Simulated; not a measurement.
# Response to strain in BN

The reference is BN (space group P6_3/mmc, No. 194; a = 2.5005 Å, c = 6.4117 Å; layered, stacked along the Cartesian z axis). Axes: x lies along a and z along c of the hexagonal cell.

Strains are applied to the cell and any free atomic positions relax.

Level of theory: PBEsol-D3(BJ), no spin-orbit coupling.

Notes on the quantities. energy relative to the base: free energy F.

| change | gap character | band gap | smallest direct gap | energy relative to the base |
|---|---|---|---|---|
| base | – | 4.08 eV | 4.49 eV | 0 meV/atom |
| tensor shear ε_xz = +1.33 % | indirect, k = (0.267, 1/3, 0) in the run's primitive reciprocal basis → V₂ | 4.08 eV | 4.49 eV | +0.1 meV/atom |
| tensor shear ε_xz = +0.33 % | indirect, k = (0.267, 1/3, 0) in the run's primitive reciprocal basis → V₂ | 4.08 eV | 4.49 eV | 0.0 meV/atom |
| tensor shear ε_xz = +0.67 % | indirect, k = (0.267, 1/3, 0) in the run's primitive reciprocal basis → V₂ | 4.08 eV | 4.49 eV | 0.0 meV/atom |
| tensor shear ε_xz = +1.00 % | indirect, k = (0.267, 1/3, 0) in the run's primitive reciprocal basis → V₂ | 4.08 eV | 4.49 eV | +0.1 meV/atom |
| tensor shear ε_xz = +2.00 % | indirect, k = (0.400, 0.267, -0.200) in the run's primitive reciprocal basis → V₂ | 4.07 eV | 4.42 eV | +0.3 meV/atom |
| tensor shear ε_xz = +1.67 % | indirect, k = (0.400, 0.267, -0.200) in the run's primitive reciprocal basis → V₂ | 4.08 eV | [?] | +0.2 meV/atom |

### Question
Complete the table.

### Answer

- tensor shear ε_xz = +1.67 %, smallest direct gap: 4.45 eV

No phonon test of stability was made. k-point labels follow each cell's own Brillouin zone.
